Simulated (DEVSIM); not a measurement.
Structure: Mo/ZrO2/SiO2/p-Si capacitor, at 300 K.

Layer 1 from the left is ZrO2, thickness (nm) 4.20. Layer 2 from the left is SiO2, thickness (nm) 1.30. Layer 3 from the left is Si, thickness (nm) 870, Na (cm⁻³) 4.4e17.

Metal gate on the left, work function 4.6 eV. Fixed charge at the semiconductor interface 1.8e11 cm⁻² (in units of +e); no interface traps.

Constants are typed, rounded textbook-type inputs, not results; the design itself was drawn at random and stands for no fabricated device. Values at 300 K.

ZrO2: gap (eV) 5.7, affinity (eV) 2.6, permittivity 25. SiO2: gap (eV) 9, affinity (eV) 0.9, permittivity 3.9. Si: gap (eV) 1.124, affinity (eV) 4.05, permittivity 11.7, Nc (cm⁻³) 2.86e19, Nv (cm⁻³) 3.1e19.

Simulated with DEVSIM: 1D Poisson equation in equilibrium, Boltzmann statistics, complete ionisation; no quantum confinement or tunnelling. Metal contacts follow the ideal Schottky-Mott rule: no Fermi-level pinning, no interface dipoles.

Problem. What does the simulation give for the threshold voltage (band bending 2φF), the minimum of the low-frequency capacitance, the flat-band voltage?

Solution. threshold voltage (band bending 2φF) 0.63 V; minimum of the low-frequency capacitance 0.196 μF/cm²; flat-band voltage -0.48 V.
